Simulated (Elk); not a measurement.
A working Elk input for Cu3W (Pm-3m, 4 atoms in the cell) (DFT, PBE, all-electron FP-LAPW, Elk's shipped species files, APW+lo basis with extra local orbitals):

```
tasks
  0

xctype
  20

rgkmax
  7.5

gmaxvr
  14.0

nxlo
  2

lorbcnd
  .true.

rmtscf
  0.9

lmaxi
  3

stype
  0

swidth
  0.00367493

maxscl
  100

avec
    7.0311021022    0.0000000000    0.0000000000
    0.0000000000    7.0311021022    0.0000000000
    0.0000000000    0.0000000000    7.0311021022

sppath
  'species/'

atoms
  2
  'Cu.in'
  3
  0.0000000000  0.5000000000  0.5000000000    0.0 0.0 0.0
  0.5000000000  0.5000000000  0.0000000000    0.0 0.0 0.0
  0.5000000000  0.0000000000  0.5000000000    0.0 0.0 0.0
  'W.in'
  1
  0.0000000000  0.0000000000  0.0000000000    0.0 0.0 0.0

ngridk
  7 7 7
```

The run converged in 18 iterations: total energy -575015.9789 eV; Fermi level (on the code's own zero) 9.42 eV. Each of these slips is then made, one at a time, in a new directory that holds only the input and species files:

(1)
```diff
+
+lmaxo
+  2
```

(2)
```diff
 tasks
-  0
+  1
```

Q: What happens in each case?

A: 
(1) Angular cutoffs in an order that the program does not allow or that is too low. The program stopped before any SCF iteration, with the message: Error(readinput): lmaxo < 3 : 2.

(2) Task 1 resumes a self-consistent ground-state run from a saved density, and there is none. The program stopped before any SCF iteration, with the message: Error(readstate): error opening STATE.OUT.

The starting cell was generated: these elements placed on a structure prototype, without a prior relaxation; it need not be a known phase or ordering of this composition. Spin polarisation is off. Values depend on the basis (sphere radii, cutoffs, local orbitals), which need not be converged.

Left out of this page: 3 runs of the series outside the window shown, repeating another row's setting, or not comparable.
